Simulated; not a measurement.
Terminations of the (110) face of C49 TiSi2 against the chemical potential of Si. Δμ(Si) runs from -0.85 eV (Ti-rich) to 0 (Si-rich), a span set by the bulk's formation energy; reservoirs: silicon, hcp Ti. Competing silicides (TiSi, Ti5Si3) are left out; they would cut off the Ti-rich part of this span in equilibrium. Values are surface energies in J/m², without vibrational terms. Labels give the top and bottom planes; other terminations than these are not in the comparison.

Computed with PBE (plane waves to 420 eV, PAW).

| Δμ(Si) (eV) | Ti / Ti (stoichiometric) | Si / Si (excess 2 Si) |
|---|---|---|
| -0.85 | 1.83 | 2.21 |
| -0.68 | 1.83 | 2.11 |
| -0.51 | 1.83 | 2.00 |
| -0.34 | 1.83 | 1.89 |
| -0.17 | 1.83 | 1.78 |
| 0.00 | 1.83 | 1.67 |
